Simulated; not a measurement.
**A computed series for MnNi3: magnetic orders**

Base system: MnNi₃ in the Cu3Au type structure (space group Pm-3m, No. 221; a = 3.5049 Å; ferromagnetic).

Each order is relaxed in cell and atoms; arrows give the starting signs on the magnetic atoms. All three antiparallel starts fell back to the ferromagnetic state of the base, so their rows repeat it and say nothing of the energy of antiparallel orders.

Calculations: PBEsol (PAW, spin-orbit coupling left out).

Notes on the quantities. energy relative to the base: σ→0; to 0.01 eV.

```tsv
variant	energy relative to the base	shortest interatomic distance
base	0.00 eV/atom	2.478 Å
non-magnetic	?	?
↑↑↑↓↑↑↑↑ start, q = (0, 1/2, 1/2), 8 atoms	0.00 eV/atom	2.478 Å
↑↑↑↓↑↓↓↓ start, q = (0, 1/2, 1/2), 8 atoms	0.00 eV/atom	2.478 Å
↑↑↑↓↓↑↑↑ start, q = (0, 0, 1/2), 8 atoms	0.00 eV/atom	2.478 Å
```

Q: Some entries are withheld; estimate them.

A: 
- non-magnetic, energy relative to the base: +0.21 eV/atom
- non-magnetic, shortest interatomic distance: 2.445 Å

Other magnetic orders, which the real material may have, were not ruled out. Whether these cells are dynamically stable was not tested. Seeded moments were not kept for ↑↑↑↓↑↑↑↑ start, q = (0, 1/2, 1/2), 8 atoms, ↑↑↑↓↑↓↓↓ start, q = (0, 1/2, 1/2), 8 atoms and ↑↑↑↓↓↑↑↑ start, q = (0, 0, 1/2), 8 atoms. Spin-polarised in the final run: base, ↑↑↑↓↑↑↑↑ start, q = (0, 1/2, 1/2), 8 atoms, ↑↑↑↓↑↓↓↓ start, q = (0, 1/2, 1/2), 8 atoms and ↑↑↑↓↓↑↑↑ start, q = (0, 0, 1/2), 8 atoms; the other runs are not.
